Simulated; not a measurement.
Step by step: energy of one form of RbZnH3 over another

We look at the energy of one form of RbZnH3 over another. The value is E(A) − E(B), in meV per atom.

A: RbZnH3 (cubic perovskite, Pm-3m), 5 atoms in the cell; this is a structure built by hand that this text hasn't matched to a measured one.
```yaml
crystal:
  lattice:
    - [3.97033, 0.00000, 0.00000]
    - [0.00000, 3.97033, 0.00000]
    - [0.00000, 0.00000, 3.97033]
  atoms:
    - { symbol: Rb, position: [0.00000, 0.00000, 0.00000] }
    - { symbol: Zn, position: [0.50000, 0.50000, 0.50000] }
    - { symbol: H, position: [0.50000, 0.50000, 0.00000] }
    - { symbol: H, position: [0.50000, 0.00000, 0.50000] }
    - { symbol: H, position: [0.00000, 0.50000, 0.50000] }
```

B: RbZnH3 (P4/mbm), 20 atoms in the cell; this is a structure built by hand that this text hasn't matched to a measured one.
```yaml
crystal:
  lattice:
    - [0.00000, 0.00000, 5.83537]
    - [5.83476, 0.00000, 0.00000]
    - [0.00000, 8.11056, 0.00000]
  atoms:
    - { symbol: Rb, position: [0.00011, 0.00002, 0.25000] }
    - { symbol: Rb, position: [0.99989, 0.99998, 0.75000] }
    - { symbol: Rb, position: [0.50011, 0.49998, 0.75000] }
    - { symbol: Rb, position: [0.49989, 0.50002, 0.25000] }
    - { symbol: Zn, position: [0.00000, 0.50000, 0.50000] }
    - { symbol: Zn, position: [0.50000, 0.00000, 0.50000] }
    - { symbol: Zn, position: [0.50000, 0.00000, 0.00000] }
    - { symbol: Zn, position: [0.00000, 0.50000, 0.00000] }
    - { symbol: H, position: [0.29721, 0.79731, 0.99997] }
    - { symbol: H, position: [0.70279, 0.20269, 0.00003] }
    - { symbol: H, position: [0.79721, 0.70269, 0.00003] }
    - { symbol: H, position: [0.20279, 0.29731, 0.99997] }
    - { symbol: H, position: [0.20279, 0.29731, 0.50003] }
    - { symbol: H, position: [0.79721, 0.70269, 0.49997] }
    - { symbol: H, position: [0.70279, 0.20269, 0.49997] }
    - { symbol: H, position: [0.29721, 0.79731, 0.50003] }
    - { symbol: H, position: [0.50006, 0.00001, 0.25000] }
    - { symbol: H, position: [0.49994, 0.99999, 0.75000] }
    - { symbol: H, position: [0.00006, 0.49999, 0.75000] }
    - { symbol: H, position: [0.99994, 0.50001, 0.25000] }
```

Setting: static, neutral cells (PAW) whose structures rest at the PBE level. The program runs with its default PAW set. Other levels take these structures. The lattices are those relaxed with PBE, so at other levels the solids can be strained, which adds to the spread. Larger cells are relaxed on a coarser mesh till forces fall under 0.03 eV/Å, which some starts already meet. A dispersion term (D3(BJ), or D4 for r2SCAN) was computed beside these levels and is taken off wherever the name lacks it.

Total energies of the cells in eV, at zero smearing width. They compare only within one column; the weights balance every element.

| cell | atoms | weight | r2SCAN | RPBE |
|---|---|---|---|---|
| A: RbZnH3 (cubic perovskite) | 5 | +4 | -6651.84005 | -6646.17416 |
| B: RbZnH3 (P4/mbm) | 20 | −1 | -26607.97404 | -26585.65117 |

r2SCAN: 4 × (-6651.84005) − (-26607.97404) = 0.614 eV; dividing by 20 atoms gives 31 meV/atom.

RPBE: 4 × (-6646.17416) − (-26585.65117) = 0.955 eV; dividing by 20 atoms gives 48 meV/atom.

What follows from the r2SCAN value: Against the thermal energy at 300 K, k_BT = 25.9 meV, the difference of 30.7 meV per atom is 1.2 k_BT. To turn the order at 1000 K, where k_BT = 86.2 meV, the higher one would need 0.36 k_B per atom more entropy.
